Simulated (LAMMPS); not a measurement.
Film growth with the substrate temperature varied; first case: 320 Ag atoms arriving one at a time, 3 ps apart with 0.2 eV each, on 1081 Å² of the (001) face of Ag (fcc) held at 250 K.

Computed with classical MD, pair style eam, the elements' _u3.eam files (universal-3 set of Foiles, Baskes and Daw); code LAMMPS.

```csv
T (K),crystalline share,film,roughness,height,below the old surface
250,1.0,crystalline,1.0 Å,5.9 Å,0 of 320
430,1.0,crystalline,1.4 Å,5.8 Å,0 of 320
620,1.0,crystalline,1.2 Å,5.2 Å,0 of 320
```

Caution: growth rates of MD are many orders above those of real deposition.
